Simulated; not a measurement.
Y on the 1x1 (100) surface of rock-salt TiC (cut with top plane C + Ti), one in a 2x2 cell, energies for each (37.6 Å²). Energies are against an atom of hcp Y, without zero-point or thermal terms; each row is named by its start.

These are PBE (plane waves to 420 eV, PAW) values and carry that method's errors.

Set-up: 33 atoms, 6.6 Å thick at the start under the adsorbate (thin: gaps and levels are the slab's own); mesh 5x5x1; 0.1 eV smearing; dipole correction on; 16 atoms held, the rest relaxed; each run with such symmetry as its start has; no spin, no spin-orbit, no U, no dispersion correction.

A negative adsorption energy means that the adsorbate is more stable on the surface than in its reference. Starts that drift may end in the same place. Heights count from the host atoms within 0.3 Å of the top one.

```json
[
 {"starting site": "top C", "E_ads (eV)": "1.06", "height (Å)": "2.28", "nearest host atom (Å)": "C 2.16", "bonded to": "C + 4 Ti", "Δ work function (eV)": "-1.79", "lateral drift (Å)": "0.0"},
 {"starting site": "top Ti", "E_ads (eV)": "1.61", "height (Å)": "1.90", "nearest host atom (Å)": "Ti 2.35", "bonded to": "4 C + 5 Ti", "Δ work function (eV)": "-1.80", "lateral drift (Å)": "0.0"},
 {"starting site": "hollow C-C-Ti-Ti", "E_ads (eV)": "0.92", "height (Å)": "1.97", "nearest host atom (Å)": "C 2.37", "bonded to": "2 C + 6 Ti", "Δ work function (eV)": "-1.91", "lateral drift (Å)": "0.0"},
 {"starting site": "bridge C-Ti (span 2.2 Å)", "E_ads (eV)": "1.06", "height (Å)": "2.28", "nearest host atom (Å)": "C 2.16", "bonded to": "C + 4 Ti", "Δ work function (eV)": "-1.80", "lateral drift (Å)": "1.1"}
]
```
